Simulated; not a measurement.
**CsCl-type BaTe (model structure)**

The numbers are results of PBE-D4 (plane waves, PAW), not measurements.

Numerical settings: plane-wave cutoff 500 eV, 10×10×10 k mesh, Fermi–Dirac smearing 0.05 eV, scalar-relativistic PAW data made under PBE.

Cell (relaxed at this level):

BaTe has the cubic space group Pm-3m (No. 221), the CsCl type structure, Pearson symbol cP2. Conventional cell: a = b = c = 4.1870 Å, α = β = γ = 90.00°. Ba on 1a has 8 Te at 3.626 Å (cubic). Te on 1b is surrounded by 8 Ba at 3.626 Å (cubic). (Neighbours: up to the widest gap in distance over summed covalent radii, below 1.35, at either atom; cation-cation and far metal-metal contacts left out.)

```yaml
band_gap: 0.77 eV (on the SCF k mesh)
```

Note: the relaxation could raise the start's symmetry but not lower it, so the cell can be a saddle point.

Spin–orbit coupling is not included; with these elements it can move the gap by several tenths of an eV or more.

A model structure was made by putting elements into a prototype or built by hand; it is no filed structure, need not be a known phase, and can be a saddle point held by its symmetry.

The program is an electronic-structure code.
